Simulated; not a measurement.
## Cubic perovskite TlCdF3

The numbers are results of r²SCAN (PAW), not measurements.

Run with plane-wave cutoff 560 eV, 8×8×8 k mesh, Fermi–Dirac smearing 0.01 eV, scalar-relativistic PAW data made under PBE.

Cell (relaxed at this level):

```
CELL_PARAMETERS angstrom
      4.40866     0.00000     0.00000
      0.00000     4.40866     0.00000
      0.00000     0.00000     4.40866
ATOMIC_POSITIONS crystal
  Tl 0.00000 0.00000 0.00000
  Cd 0.50000 0.50000 0.50000
  F  0.50000 0.00000 0.50000
  F  0.00000 0.50000 0.50000
  F  0.50000 0.50000 0.00000
```

For cubic perovskite TlCdF3, the bulk modulus is 69.7 GPa, the band gap is 4.29 eV and the smallest direct gap on the k points sampled comes out as 4.70 eV. The Γ–Γ gap comes out as 7.39 eV and the pressure derivative B′ of the bulk modulus is 4.9.

Spin–orbit coupling is not included; with these elements it can move the gap by several tenths of an eV or more.

Static lattice: no zero-point or thermal effects.

The program is a code for electronic structure.
